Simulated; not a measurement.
The parent structure is SrTe in the rock salt structure (space group Fm-3m, No. 225).

```
CELL_PARAMETERS angstrom
      0.00000     3.35951     3.35951
      3.35951     0.00000     3.35951
      3.35951     3.35951     0.00000
ATOMIC_POSITIONS crystal
  Sr 0.00000 0.00000 0.00000
  Te 0.50000 0.50000 0.50000
```

Cartesian axes are those of the cell as printed.

Method: PBE/PAW, spin-orbit coupling left out.

Modification: every lattice vector is shortened by 1.00 %, atoms relaxed at fixed cell.

Task: Predict the stress tensor and what it implies for the stiffness.

Result: Stress of the strained cell less that of the base (GPa, compression positive):
```
   1.04    0.00    0.00
   0.00    1.04    0.00
   0.00    0.00    1.04
```

Then B = −ΔP/(ΔV/V₀) with ΔV/V₀ = -0.0297 gives secant stiffness values (nonlinear terms included at this strain): B ≈ 35 GPa.

Whether these cells are dynamically stable was not tested.
